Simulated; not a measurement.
Start from BaS in the rock salt structure (space group Fm-3m, No. 225).

```
BaS
1.0
    0.00000     3.21440     3.21440
    3.21440     0.00000     3.21440
    3.21440     3.21440     0.00000
Ba S
1 1
Direct
  0.00000   0.00000   0.00000
  0.50000   0.50000   0.50000
```

Cartesian axes are those of the cell as printed.

The values are results of PBE (PAW; 420 eV plane waves; no spin-orbit coupling), not measurements.

It is then changed as follows: an isotropic linear strain of +3.00 %, atoms relaxed at fixed cell.

Q: Predict the stress tensor and what it implies for the stiffness.

A: Stress of the strained cell less that of the base (GPa, compression positive):
```
  -3.03    0.00    0.00
   0.00   -3.03    0.00
   0.00    0.00   -3.03
```

Then B = −ΔP/(ΔV/V₀) with ΔV/V₀ = 0.0927 gives secant stiffness values (nonlinear terms included at this strain): B ≈ 33 GPa.

As a check, the harmonic strain energy −½ V₀ Δσ:ε is 28 meV/atom; the computed energy rise is 32 meV/atom.

Stability against distortions was not tested.
